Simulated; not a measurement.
Si vacancy + N vacancy in beta Si3N4 (start: the Si(1) site; N(3) 1.75 Å away; 84-site cell, 2×2×2 shifted sampling). These are PBE, PAW (plane waves to 420 eV) values and carry that method's errors. Total energies of the localised charge states, counted from that of charge 0, and their image corrections (point charge with alignment); the host's valence-band maximum lies at 8.028 eV on the cells' energy zero and its gap is 4.25 eV.

```csv
charge,moment (μB),E − E(first) (eV),correction (eV)
0,3.0,0.000,0.000
−1,2.0,7.771,0.604
```

Derive the transition levels above the valence-band maximum and say which of them are thermodynamic.

A level is the Fermi energy at which two charges have equal formation energy: ε(q/q′) = [E(q′) + corr(q′) − E(q) − corr(q)] / (q − q′) − E_VBM.
ε(0/−1) = [(7.771 + 0.604) − (0.000 + 0.000)] / 1 − 8.028 = 0.35 eV
Thermodynamic levels at least 0.1 eV inside the gap: (0/−1) at 0.35 eV. They hold to tenths of an eV in this cell. Charges with a result: +1, 0, −1. Others weren't obtained, and one of them could lie lower, also by skipping a charge. Charge +1 has its level within 0.1 eV of a band edge or past it. The geometries come from one start. Flagged in the runs: a host whose relaxation on this sampling wasn't shown to rest, a strain field that reaches the edge of the cell.
